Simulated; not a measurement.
# A15 Cr₃Si: bulk modulus B0 by level of theory

No measured value is used here.

```json
[
 {"level (code)": "LDA", "value (GPa)": "282", "cell (Å³/atom)": "10.85"},
 {"level (code)": "PBE", "value (GPa)": "246", "cell (Å³/atom)": "11.49"},
 {"level (code)": "PBE-D3(BJ)", "value (GPa)": "263", "cell (Å³/atom)": "11.15"},
 {"level (code)": "rVV10", "value (GPa)": "245", "cell (Å³/atom)": "11.60"},
 {"level (code)": "r²SCAN", "value (GPa)": "268", "cell (Å³/atom)": "11.24"},
 {"level (code)": "r²SCAN-D4", "value (GPa)": "273", "cell (Å³/atom)": "11.15"},
 {"level (code)": "HSE06", "value (GPa)": "288", "cell (Å³/atom)": "11.00"}
]
```

The crystal itself was run without spin with LDA, PBE, PBE-D3(BJ), rVV10, r²SCAN, r²SCAN-D4, HSE06; a magnetic state was not tried in these runs. HSE06: the run has no spin polarisation, so it can have missed a magnetic state. Each level is taken at its own relaxed cell. Cutoffs and k meshes differ between the levels. The program's density-functional and Hartree–Fock values are scalar-relativistic unless marked +SOC, with PAW data made under PBE.

The program is a first-principles code.
